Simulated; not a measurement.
Cell of (CsSnBr3)2/(CsGeI3)7 cubic perovskite (001) superlattice on CsSnBr3 (CsSnBr3 and CsGeI3 held in this type, which need not be the stable form; untilted, as the cell's symmetry holds it, where a distortion can lie lower; ending in P4mm with a mean c/a of 1.02, so no longer cubic), relaxed at this level with a, b, angles of the cell held:

```yaml
crystal:
  lattice:
    - [5.89000, 0.00000, 0.00000]
    - [0.00000, 5.89000, 0.00000]
    - [0.00000, 0.00000, 54.06366]
  atoms:
    - { symbol: Cs, position: [0.00000, 0.00000, 0.00044] }
    - { symbol: Br, position: [0.50000, 0.50000, 0.99765] }
    - { symbol: Sn, position: [0.50000, 0.50000, 0.05176] }
    - { symbol: Br, position: [0.50000, 0.00000, 0.05262] }
    - { symbol: Br, position: [0.00000, 0.50000, 0.05262] }
    - { symbol: Cs, position: [0.00000, 0.00000, 0.10691] }
    - { symbol: Br, position: [0.50000, 0.50000, 0.10644] }
    - { symbol: Sn, position: [0.50000, 0.50000, 0.16038] }
    - { symbol: Br, position: [0.50000, 0.00000, 0.15973] }
    - { symbol: Br, position: [0.00000, 0.50000, 0.15973] }
    - { symbol: Cs, position: [0.00000, 0.00000, 0.21651] }
    - { symbol: I, position: [0.50000, 0.50000, 0.21899] }
    - { symbol: Ge, position: [0.50000, 0.50000, 0.27497] }
    - { symbol: I, position: [0.50000, 0.00000, 0.27433] }
    - { symbol: I, position: [0.00000, 0.50000, 0.27433] }
    - { symbol: Cs, position: [0.00000, 0.00000, 0.33048] }
    - { symbol: I, position: [0.50000, 0.50000, 0.33074] }
    - { symbol: Ge, position: [0.50000, 0.50000, 0.38657] }
    - { symbol: I, position: [0.50000, 0.00000, 0.38654] }
    - { symbol: I, position: [0.00000, 0.50000, 0.38654] }
    - { symbol: Cs, position: [0.00000, 0.00000, 0.44243] }
    - { symbol: I, position: [0.50000, 0.50000, 0.44250] }
    - { symbol: Ge, position: [0.50000, 0.50000, 0.49828] }
    - { symbol: I, position: [0.50000, 0.00000, 0.49835] }
    - { symbol: I, position: [0.00000, 0.50000, 0.49835] }
    - { symbol: Cs, position: [0.00000, 0.00000, 0.55420] }
    - { symbol: I, position: [0.50000, 0.50000, 0.55425] }
    - { symbol: Ge, position: [0.50000, 0.50000, 0.61003] }
    - { symbol: I, position: [0.50000, 0.00000, 0.61012] }
    - { symbol: I, position: [0.00000, 0.50000, 0.61012] }
    - { symbol: Cs, position: [0.00000, 0.00000, 0.66597] }
    - { symbol: I, position: [0.50000, 0.50000, 0.66602] }
    - { symbol: Ge, position: [0.50000, 0.50000, 0.72178] }
    - { symbol: I, position: [0.50000, 0.00000, 0.72190] }
    - { symbol: I, position: [0.00000, 0.50000, 0.72190] }
    - { symbol: Cs, position: [0.00000, 0.00000, 0.77775] }
    - { symbol: I, position: [0.50000, 0.50000, 0.77779] }
    - { symbol: Ge, position: [0.50000, 0.50000, 0.83354] }
    - { symbol: I, position: [0.50000, 0.00000, 0.83372] }
    - { symbol: I, position: [0.00000, 0.50000, 0.83372] }
    - { symbol: Cs, position: [0.00000, 0.00000, 0.88951] }
    - { symbol: I, position: [0.50000, 0.50000, 0.88959] }
    - { symbol: Ge, position: [0.50000, 0.50000, 0.94554] }
    - { symbol: I, position: [0.50000, 0.00000, 0.94602] }
    - { symbol: I, position: [0.00000, 0.50000, 0.94602] }
```

Level of theory: PBE (plane waves to 420 eV, PAW). Spin–orbit coupling is left out. Its k-point mesh 5×5×1, Fermi–Dirac width 0.01 eV.

Question: Give the plane-averaged electrostatic potential energy of an electron along the normal (the smooth PAW potential), about its mean over the cell.

Answer: (z (Å), V (eV)): (0.000, -4.06); (0.433, -1.67); (0.865, 1.69); (1.298, 3.27); (1.874, 1.80); (2.307, -3.24); (2.739, -6.50); (3.172, -5.56); (3.604, 0.05); (4.037, 3.20); (4.469, 3.41); (5.046, 0.17); (5.478, -3.54); (5.911, -4.08); (6.343, -1.18); (6.776, 2.37); (7.208, 3.44); (7.641, 2.31); (8.218, -4.67); (8.650, -6.59); (9.083, -4.23); (9.515, 1.26); (9.948, 3.48); (10.380, 3.45); (10.813, 1.45); (11.389, -1.85); (11.822, -1.80); (12.254, -1.32); (12.687, 1.28); (13.119, 3.53); (13.552, 3.43); (13.984, 0.38); (14.561, -3.28); (14.994, -3.46); (15.426, -2.31); (15.859, 1.94); (16.291, 3.65); (16.724, 2.90); (17.156, -0.21); (17.733, -1.69); (18.165, -1.64); (18.598, -0.15); (19.030, 2.95); (19.463, 3.64); (19.895, 1.80); (20.328, -2.36); (20.905, -3.42); (21.337, -3.03); (21.770, 0.50); (22.202, 3.42); (22.635, 3.39); (23.067, 0.84); (23.500, -1.49); (24.076, -1.67); (24.509, -0.94); (24.941, 2.15); (25.374, 3.65); (25.806, 2.75); (26.239, -1.28); (26.671, -3.39); (27.248, -3.33); (27.681, -0.91); (28.113, 2.95); (28.546, 3.62); (28.978, 1.90); (29.411, -1.09); (29.843, -1.66); (30.420, -1.40); (30.852, 1.13); (31.285, 3.48); (31.717, 3.32); (32.150, 0.10); (32.582, -3.15); (33.015, -3.41); (33.592, -2.08); (34.024, 2.12); (34.457, 3.67); (34.889, 2.76); (35.322, -0.40); (35.754, -1.65); (36.187, -1.66); (36.763, 0.10); (37.196, 3.10); (37.628, 3.60); (38.061, 1.48); (38.493, -2.59); (38.926, -3.42); (39.358, -3.28); (39.935, 0.91); (40.368, 3.51); (40.800, 3.31); (41.233, 0.56); (41.665, -1.54); (42.098, -1.65); (42.530, -1.33); (43.107, 2.42); (43.539, 3.68); (43.972, 2.55); (44.404, -1.61); (44.837, -3.41); (45.269, -3.39); (45.702, -1.88); (46.278, 3.11); (46.711, 3.59); (47.144, 1.62); (47.576, -1.23); (48.009, -1.66); (48.441, -1.59); (48.874, 0.26); (49.450, 3.55); (49.883, 3.28); (50.315, -0.05); (50.748, -3.26); (51.180, -3.44); (51.613, -2.87); (52.045, 0.81); (52.622, 3.55); (53.054, 2.36); (53.487, -1.84); (53.919, -4.11)
